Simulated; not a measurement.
Consider PbS (space group Cmcm, No. 63; a = 4.129 Å, b = 11.736 Å, c = 4.260 Å; a cell from a computed database, its experimental status unchecked; a molecular crystal).

Structures relaxed with Kohn–Sham DFT with the r2SCAN+rVV10 functional, run with PAW and 500 eV plane waves, scalar-relativistic without spin-orbit coupling, earlier PAW set.

Base:

Simulated powder pattern, Mo Kα, λ = 0.71073 Å (kinematic, ideal powder, no thermal factors, no anomalous dispersion; the 8 strongest lines at most, above 2 %, up to 2θ = 40°):

| 2θ (°) | I/Imax (%) | hkl |
|---|---|---|
| 10.47 | 49 | (110) |
| 11.83 | 74 | (021) |
| 13.91 | 48 | (040) |
| 14.20 | 100 | (111) |
| 14.38 | 24 | (130) |
| 17.30 | 46 | (131) |
| 22.27 | 36 | (151) |
| 23.15 | 29 | (221) |

After one change:

Simulated powder pattern, Mo Kα, λ = 0.71073 Å (kinematic, ideal powder, no thermal factors, no anomalous dispersion; the 8 strongest lines at most, above 2 %, up to 2θ = 40°):

| 2θ (°) | I/Imax (%) |
|---|---|
| 10.09 | 40 |
| 11.41 | 67 |
| 13.41 | 42 |
| 13.69 | 100 |
| 13.86 | 28 |
| 16.68 | 31 |
| 21.46 | 44 |
| 22.31 | 27 |

### Question
Which of these changes matches the shifts?
(A) isotropic strain +5.40 %
(B) isotropic strain +3.71 %
(C) isotropic strain −1.00 %
(D) isotropic strain +0.43 %

### Answer
B, isotropic strain +3.71 %. Its volume per atom is 28.79 Å³ against 25.81 Å³, and its space group is Cmcm (No. 63).

Whether these cells are dynamically stable was not tested. This is not the structure that PbS has at room temperature and ambient pressure.
